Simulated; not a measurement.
Start of a relaxation of PtSe2 on PtSe2 on PtSe2 on PtSe2 (PtSe2 octahedral (1T); facing atoms over hollows or bridges):

```xyz
12
Lattice="3.7067 0.0000 0.0000 -1.8534 3.2101 0.0000 0.0000 0.0000 37.7800" Properties=species:S:1:pos:R:3 pbc="T T T"
Se     1.8534     1.0700     9.0000
Pt     0.0000     0.0000    10.3100
Se     0.0000     2.1401    11.6200
Se     0.0000     0.0000    14.7200
Pt     1.8534     1.0700    16.0300
Se     0.0000     2.1401    17.3400
Se     1.8534     1.0700    20.4400
Pt     0.0000     0.0000    21.7500
Se     0.0000     2.1401    23.0600
Se     0.0000     0.0000    26.1600
Pt     1.8534     1.0700    27.4700
Se     0.0000     2.1401    28.7800
```

Calculation: PBE+D3(BJ) (plane waves to 420 eV, PAW). Spin–orbit coupling is left out. Its k-point mesh 9×9×1, Fermi–Dirac width 0.01 eV. A dipole correction is on.

Held fixed: the whole cell; free forces relaxed under 0.012 eV/Å.

Question: What does it relax into, and how much energy is released?

Answer: The energy falls by 0.137 eV, and the end has space group P3m1, which the start had and the run cannot lower; the largest move of an atom within the cell is 0.642 Å (Se10).

```xyz
12
Lattice="3.7067 0.0000 0.0000 -1.8534 3.2101 0.0000 0.0000 0.0000 37.7800" Properties=species:S:1:pos:R:3 pbc="T T T"
Se     1.8534     1.0700     9.6111
Pt     0.0000     0.0000    10.9396
Se     0.0000     2.1401    12.2594
Se     0.0000     0.0000    14.9291
Pt     1.8534     1.0700    16.2448
Se     0.0000     2.1401    17.5687
Se     1.8534     1.0700    20.2213
Pt     0.0000     0.0000    21.5360
Se     0.0000     2.1401    22.8611
Se     0.0000     0.0000    25.5180
Pt     1.8534     1.0700    26.8305
Se     0.0000     2.1401    28.1604
```
